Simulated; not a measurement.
Take C in the graphite type structure (space group P6_3/mmc, No. 194; a = 2.4583 Å, c = 6.5635 Å; layered, stacked along the Cartesian z axis) as the base. Axes: x lies along a and z along c of the hexagonal cell.

Calculations: plane-wave PAW DFT at the PBEsol-D3(BJ) level (unnamed code 420 eV), without spin-orbit coupling.

For the base:

| Property | Value |
|---|---|
| Pressure | 0.0 GPa |
| Shortest interatomic distance | 1.419 Å |

Now apply this change: the symmetric strain tensor [0.0146 -0.0010 0.0004; -0.0010 -0.0104 -0.0040; 0.0004 -0.0040 -0.0075], atoms relaxed at fixed cell.

Problem. What does the calculation give for the pressure, energy relative to the base, largest internal atomic displacement and shortest interatomic distance after the change?

Solution. The pressure (mean of the normal stresses, compression positive) goes from zero to -1.6 GPa; the energy increases by 7.7 meV/atom; the largest internal atomic displacement amounts to 0.026 Å; the shortest interatomic distance decreases by 0.009 Å (1.419 Å → 1.410 Å).

Stability against distortions was not tested.
